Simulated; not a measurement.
Consider this model of molten alumina (Al$_{24}$O$_{36}$). The frame is taken from the liquid, at a set temperature of 3000 K (mean kinetic temperature of the stretch 3005 K), run with the CHGNet potential and a short-range wall. O atoms were pushed apart under 1.9 Å during the dynamics, to hinder bonds among them. The volume is set by the preparation, not predicted. It is a model cell: composition and starting density were chosen by hand, and all elements were melted together. The stretch lasted under a few ps.

```yaml
crystal:
  lattice:
    - [8.44529, 0.00000, 0.00000]
    - [0.00000, 8.44529, 0.00000]
    - [0.00000, 0.00000, 8.44529]
  atoms:
    - { symbol: Al, position: [0.16119, 0.03630, 0.12766] }
    - { symbol: Al, position: [0.49081, 0.96328, 0.72227] }
    - { symbol: Al, position: [0.51506, 0.63359, 0.81699] }
    - { symbol: Al, position: [0.41385, 0.49561, 0.51390] }
    - { symbol: Al, position: [0.92532, 0.15059, 0.40529] }
    - { symbol: Al, position: [0.11447, 0.02063, 0.72568] }
    - { symbol: Al, position: [0.53026, 0.90939, 0.03296] }
    - { symbol: Al, position: [0.77050, 0.49304, 0.61202] }
    - { symbol: Al, position: [0.21028, 0.70383, 0.66199] }
    - { symbol: Al, position: [0.87949, 0.77217, 0.92038] }
    - { symbol: Al, position: [0.88489, 0.44695, 0.31037] }
    - { symbol: Al, position: [0.21549, 0.69868, 0.04564] }
    - { symbol: Al, position: [0.13576, 0.31321, 0.00812] }
    - { symbol: Al, position: [0.57212, 0.18399, 0.26020] }
    - { symbol: Al, position: [0.78113, 0.81530, 0.61160] }
    - { symbol: Al, position: [0.22365, 0.17121, 0.40334] }
    - { symbol: Al, position: [0.43223, 0.83017, 0.40753] }
    - { symbol: Al, position: [0.02593, 0.79256, 0.34979] }
    - { symbol: Al, position: [0.76022, 0.93281, 0.25679] }
    - { symbol: Al, position: [0.44085, 0.50741, 0.17453] }
    - { symbol: Al, position: [0.77209, 0.09622, 0.90959] }
    - { symbol: Al, position: [0.47723, 0.26530, 0.82853] }
    - { symbol: Al, position: [0.12505, 0.41915, 0.68775] }
    - { symbol: Al, position: [0.77936, 0.38153, 0.96085] }
    - { symbol: O, position: [0.71252, 0.34610, 0.25155] }
    - { symbol: O, position: [0.74174, 0.65073, 0.75480] }
    - { symbol: O, position: [0.04144, 0.13178, 0.98572] }
    - { symbol: O, position: [0.08332, 0.15821, 0.54241] }
    - { symbol: O, position: [0.59826, 0.13949, 0.73991] }
    - { symbol: O, position: [0.51458, 0.45325, 0.95495] }
    - { symbol: O, position: [0.44127, 0.70253, 0.05527] }
    - { symbol: O, position: [0.22642, 0.50082, 0.15060] }
    - { symbol: O, position: [0.92432, 0.35615, 0.47314] }
    - { symbol: O, position: [0.42604, 0.31229, 0.37386] }
    - { symbol: O, position: [0.89865, 0.75114, 0.16185] }
    - { symbol: O, position: [0.59226, 0.83111, 0.55516] }
    - { symbol: O, position: [0.72618, 0.10871, 0.36625] }
    - { symbol: O, position: [0.26726, 0.32699, 0.81494] }
    - { symbol: O, position: [0.06816, 0.60164, 0.77023] }
    - { symbol: O, position: [0.73825, 0.93193, 0.02130] }
    - { symbol: O, position: [0.47007, 0.61945, 0.34548] }
    - { symbol: O, position: [0.81384, 0.34208, 0.78788] }
    - { symbol: O, position: [0.57404, 0.41615, 0.64455] }
    - { symbol: O, position: [0.92385, 0.93532, 0.48237] }
    - { symbol: O, position: [0.96568, 0.44414, 0.04940] }
    - { symbol: O, position: [0.87937, 0.96756, 0.75746] }
    - { symbol: O, position: [0.82051, 0.66105, 0.45317] }
    - { symbol: O, position: [0.39240, 0.61326, 0.67618] }
    - { symbol: O, position: [0.15743, 0.72493, 0.46915] }
    - { symbol: O, position: [0.38850, 0.04923, 0.97045] }
    - { symbol: O, position: [0.56869, 0.83822, 0.84458] }
    - { symbol: O, position: [0.21848, 0.41289, 0.51614] }
    - { symbol: O, position: [0.28682, 0.90008, 0.67831] }
    - { symbol: O, position: [0.23837, 0.20874, 0.18886] }
    - { symbol: O, position: [0.30013, 0.99019, 0.43824] }
    - { symbol: O, position: [0.21585, 0.82495, 0.21700] }
    - { symbol: O, position: [0.64911, 0.20839, 0.03117] }
    - { symbol: O, position: [0.95375, 0.00564, 0.23592] }
    - { symbol: O, position: [0.09047, 0.81409, 0.91846] }
    - { symbol: O, position: [0.52780, 0.96843, 0.25255] }
```

The numbers are results of PBE, scalar-relativistic without spin-orbit coupling (plane waves to 420 eV, PAW), not measurements. Sampling: one k-point at (1/4, 1/4, 1/4); Fermi-Dirac width 0.1 eV; no spin polarisation.

Question: What static pressure (without the ions' kinetic part) does the frame have on this sampling and cutoff?

Answer: 11.37 GPa

Question: Give the DFT forces beside those of the CHGNet potential, and the mean absolute difference of the components.

Answer: 
```json
[
 {"atom": "Al1", "Fx": "-0.59", "Fy": "-5.67", "Fz": "-0.59", "Fx CHGNet": "-0.48", "Fy CHGNet": "-4.79", "Fz CHGNet": "-0.38"},
 {"atom": "Al2", "Fx": "-2.02", "Fy": "1.02", "Fz": "-3.29", "Fx CHGNet": "-1.92", "Fy CHGNet": "1.25", "Fz CHGNet": "-3.07"},
 {"atom": "Al3", "Fx": "4.55", "Fy": "-0.65", "Fz": "5.08", "Fx CHGNet": "4.49", "Fy CHGNet": "-0.43", "Fz CHGNet": "5.13"},
 {"atom": "Al4", "Fx": "1.26", "Fy": "-4.26", "Fz": "-3.11", "Fx CHGNet": "1.45", "Fy CHGNet": "-4.02", "Fz CHGNet": "-2.90"},
 {"atom": "Al5", "Fx": "-2.92", "Fy": "-3.03", "Fz": "1.66", "Fx CHGNet": "-1.86", "Fy CHGNet": "-2.71", "Fz CHGNet": "0.93"},
 {"atom": "Al6", "Fx": "-1.95", "Fy": "-0.58", "Fz": "-0.27", "Fx CHGNet": "-1.69", "Fy CHGNet": "-0.39", "Fz CHGNet": "-0.39"},
 {"atom": "Al7", "Fx": "-3.03", "Fy": "-0.74", "Fz": "1.98", "Fx CHGNet": "-2.52", "Fy CHGNet": "-0.82", "Fz CHGNet": "2.10"},
 {"atom": "Al8", "Fx": "-0.13", "Fy": "-2.32", "Fz": "-0.21", "Fx CHGNet": "-0.16", "Fy CHGNet": "-1.89", "Fz CHGNet": "0.06"},
 {"atom": "Al9", "Fx": "-1.39", "Fy": "2.23", "Fz": "-0.69", "Fx CHGNet": "-1.34", "Fy CHGNet": "2.41", "Fz CHGNet": "-0.85"},
 {"atom": "Al10", "Fx": "1.01", "Fy": "1.02", "Fz": "1.91", "Fx CHGNet": "0.73", "Fy CHGNet": "0.85", "Fz CHGNet": "2.08"},
 {"atom": "Al11", "Fx": "-2.68", "Fy": "4.46", "Fz": "-5.10", "Fx CHGNet": "-2.27", "Fy CHGNet": "4.45", "Fz CHGNet": "-5.28"},
 {"atom": "Al12", "Fx": "0.12", "Fy": "-0.14", "Fz": "2.63", "Fx CHGNet": "0.33", "Fy CHGNet": "-0.45", "Fz CHGNet": "2.56"},
 {"atom": "Al13", "Fx": "1.67", "Fy": "2.85", "Fz": "2.59", "Fx CHGNet": "1.56", "Fy CHGNet": "2.41", "Fz CHGNet": "2.14"},
 {"atom": "Al14", "Fx": "-0.79", "Fy": "2.60", "Fz": "0.94", "Fx CHGNet": "-0.91", "Fy CHGNet": "2.43", "Fz CHGNet": "0.23"},
 {"atom": "Al15", "Fx": "3.03", "Fy": "1.59", "Fz": "-2.06", "Fx CHGNet": "2.93", "Fy CHGNet": "1.30", "Fz CHGNet": "-1.53"},
 {"atom": "Al16", "Fx": "6.47", "Fy": "3.44", "Fz": "-0.70", "Fx CHGNet": "5.42", "Fy CHGNet": "3.05", "Fz CHGNet": "-1.03"},
 {"atom": "Al17", "Fx": "-1.08", "Fy": "0.68", "Fz": "-2.07", "Fx CHGNet": "-1.12", "Fy CHGNet": "0.54", "Fz CHGNet": "-1.69"},
 {"atom": "Al18", "Fx": "-1.69", "Fy": "2.12", "Fz": "-2.92", "Fx CHGNet": "-1.99", "Fy CHGNet": "1.83", "Fz CHGNet": "-3.12"},
 {"atom": "Al19", "Fx": "0.71", "Fy": "-1.02", "Fz": "-0.51", "Fx CHGNet": "0.87", "Fy CHGNet": "-0.95", "Fz CHGNet": "-0.68"},
 {"atom": "Al20", "Fx": "-0.61", "Fy": "-0.21", "Fz": "-0.55", "Fx CHGNet": "-0.79", "Fy CHGNet": "-0.48", "Fz CHGNet": "-0.74"},
 {"atom": "Al21", "Fx": "1.33", "Fy": "-0.02", "Fz": "-3.68", "Fx CHGNet": "1.06", "Fy CHGNet": "0.33", "Fz CHGNet": "-3.25"},
 {"atom": "Al22", "Fx": "-0.91", "Fy": "3.12", "Fz": "2.36", "Fx CHGNet": "-0.93", "Fy CHGNet": "3.10", "Fz CHGNet": "2.25"},
 {"atom": "Al23", "Fx": "-1.17", "Fy": "-1.69", "Fz": "-0.13", "Fx CHGNet": "-1.25", "Fy CHGNet": "-1.66", "Fz CHGNet": "0.48"},
 {"atom": "Al24", "Fx": "-2.46", "Fy": "2.72", "Fz": "9.62", "Fx CHGNet": "-2.44", "Fy CHGNet": "2.71", "Fz CHGNet": "8.69"},
 {"atom": "O25", "Fx": "1.24", "Fy": "4.89", "Fz": "-0.85", "Fx CHGNet": "0.96", "Fy CHGNet": "4.51", "Fz CHGNet": "-0.98"},
 {"atom": "O26", "Fx": "2.08", "Fy": "0.33", "Fz": "2.07", "Fx CHGNet": "1.86", "Fy CHGNet": "0.42", "Fz CHGNet": "1.45"},
 {"atom": "O27", "Fx": "-1.26", "Fy": "-0.20", "Fz": "-4.02", "Fx CHGNet": "-1.28", "Fy CHGNet": "-0.08", "Fz CHGNet": "-3.38"},
 {"atom": "O28", "Fx": "-0.02", "Fy": "-1.21", "Fz": "4.86", "Fx CHGNet": "-0.52", "Fy CHGNet": "-1.18", "Fz CHGNet": "4.24"},
 {"atom": "O29", "Fx": "0.79", "Fy": "-3.16", "Fz": "-1.03", "Fx CHGNet": "0.92", "Fy CHGNet": "-3.46", "Fz CHGNet": "-0.80"},
 {"atom": "O30", "Fx": "1.46", "Fy": "-0.37", "Fz": "-0.41", "Fx CHGNet": "1.32", "Fy CHGNet": "-0.31", "Fz CHGNet": "-0.39"},
 {"atom": "O31", "Fx": "-0.56", "Fy": "0.69", "Fz": "-1.43", "Fx CHGNet": "-0.41", "Fy CHGNet": "0.93", "Fz CHGNet": "-1.40"},
 {"atom": "O32", "Fx": "0.57", "Fy": "0.46", "Fz": "-2.71", "Fx CHGNet": "0.33", "Fy CHGNet": "0.32", "Fz CHGNet": "-2.67"},
 {"atom": "O33", "Fx": "-0.68", "Fy": "0.38", "Fz": "2.97", "Fx CHGNet": "-0.69", "Fy CHGNet": "-0.04", "Fz CHGNet": "3.77"},
 {"atom": "O34", "Fx": "1.66", "Fy": "-1.19", "Fz": "-2.03", "Fx CHGNet": "1.25", "Fy CHGNet": "-1.11", "Fz CHGNet": "-1.49"},
 {"atom": "O35", "Fx": "-1.20", "Fy": "-2.07", "Fz": "0.59", "Fx CHGNet": "-1.07", "Fy CHGNet": "-2.28", "Fz CHGNet": "0.59"},
 {"atom": "O36", "Fx": "-3.76", "Fy": "2.38", "Fz": "-0.70", "Fx CHGNet": "-3.78", "Fy CHGNet": "2.41", "Fz CHGNet": "-0.86"},
 {"atom": "O37", "Fx": "0.43", "Fy": "-0.84", "Fz": "1.88", "Fx CHGNet": "0.50", "Fy CHGNet": "-1.00", "Fz CHGNet": "1.99"},
 {"atom": "O38", "Fx": "-1.78", "Fy": "-1.06", "Fz": "1.50", "Fx CHGNet": "-1.56", "Fy CHGNet": "-0.80", "Fz CHGNet": "1.42"},
 {"atom": "O39", "Fx": "-0.47", "Fy": "-2.87", "Fz": "-1.18", "Fx CHGNet": "-0.03", "Fy CHGNet": "-2.24", "Fz CHGNet": "-1.34"},
 {"atom": "O40", "Fx": "1.27", "Fy": "-1.47", "Fz": "2.14", "Fx CHGNet": "1.03", "Fy CHGNet": "-1.18", "Fz CHGNet": "1.92"},
 {"atom": "O41", "Fx": "0.05", "Fy": "1.42", "Fz": "2.09", "Fx CHGNet": "0.12", "Fy CHGNet": "1.23", "Fz CHGNet": "2.19"},
 {"atom": "O42", "Fx": "3.33", "Fy": "-1.76", "Fz": "-6.94", "Fx CHGNet": "3.29", "Fy CHGNet": "-1.65", "Fz CHGNet": "-6.46"},
 {"atom": "O43", "Fx": "-0.23", "Fy": "0.81", "Fz": "-1.03", "Fx CHGNet": "-0.31", "Fy CHGNet": "0.89", "Fz CHGNet": "-1.15"},
 {"atom": "O44", "Fx": "-1.43", "Fy": "-2.84", "Fz": "1.37", "Fx CHGNet": "-1.23", "Fy CHGNet": "-2.26", "Fz CHGNet": "1.24"},
 {"atom": "O45", "Fx": "-1.82", "Fy": "-0.88", "Fz": "0.80", "Fx CHGNet": "-1.71", "Fy CHGNet": "-1.03", "Fz CHGNet": "0.69"},
 {"atom": "O46", "Fx": "0.27", "Fy": "-0.88", "Fz": "1.55", "Fx CHGNet": "0.35", "Fy CHGNet": "-0.89", "Fz CHGNet": "1.41"},
 {"atom": "O47", "Fx": "0.58", "Fy": "-3.32", "Fz": "0.76", "Fx CHGNet": "0.74", "Fy CHGNet": "-3.48", "Fz CHGNet": "0.53"},
 {"atom": "O48", "Fx": "-4.30", "Fy": "1.81", "Fz": "-1.11", "Fx CHGNet": "-4.14", "Fy CHGNet": "1.65", "Fz CHGNet": "-1.13"},
 {"atom": "O49", "Fx": "2.47", "Fy": "-2.77", "Fz": "3.07", "Fx CHGNet": "2.28", "Fy CHGNet": "-3.01", "Fz CHGNet": "3.39"},
 {"atom": "O50", "Fx": "-1.09", "Fy": "0.77", "Fz": "-1.14", "Fx CHGNet": "-0.99", "Fy CHGNet": "0.35", "Fz CHGNet": "-1.46"},
 {"atom": "O51", "Fx": "-0.12", "Fy": "-2.66", "Fz": "-0.06", "Fx CHGNet": "-0.13", "Fy CHGNet": "-2.60", "Fz CHGNet": "0.12"},
 {"atom": "O52", "Fx": "0.83", "Fy": "0.70", "Fz": "-0.83", "Fx CHGNet": "0.77", "Fy CHGNet": "0.81", "Fz CHGNet": "-0.82"},
 {"atom": "O53", "Fx": "-0.59", "Fy": "1.05", "Fz": "3.55", "Fx CHGNet": "-0.41", "Fy CHGNet": "0.71", "Fz CHGNet": "3.23"},
 {"atom": "O54", "Fx": "-1.55", "Fy": "0.80", "Fz": "0.78", "Fx CHGNet": "-1.30", "Fy CHGNet": "0.60", "Fz CHGNet": "0.68"},
 {"atom": "O55", "Fx": "1.47", "Fy": "1.03", "Fz": "-1.16", "Fx CHGNet": "1.54", "Fy CHGNet": "0.83", "Fz CHGNet": "-0.87"},
 {"atom": "O56", "Fx": "-1.17", "Fy": "1.76", "Fz": "-2.14", "Fx CHGNet": "-0.89", "Fy CHGNet": "1.96", "Fz CHGNet": "-2.14"},
 {"atom": "O57", "Fx": "0.60", "Fy": "0.17", "Fz": "-0.88", "Fx CHGNet": "0.60", "Fy CHGNet": "0.18", "Fz CHGNet": "-0.66"},
 {"atom": "O58", "Fx": "4.58", "Fy": "3.56", "Fz": "-1.48", "Fx CHGNet": "3.76", "Fy CHGNet": "3.33", "Fz CHGNet": "-0.71"},
 {"atom": "O59", "Fx": "0.71", "Fy": "1.58", "Fz": "0.55", "Fx CHGNet": "0.71", "Fy CHGNet": "1.37", "Fz CHGNet": "0.13"},
 {"atom": "O60", "Fx": "0.90", "Fy": "-2.59", "Fz": "-2.29", "Fx CHGNet": "0.95", "Fy CHGNet": "-1.96", "Fz CHGNet": "-1.98"}
]
```
(forces in eV/Å)
Mean absolute difference 0.233 eV/Å against an r.m.s. DFT component of 2.27 eV/Å.
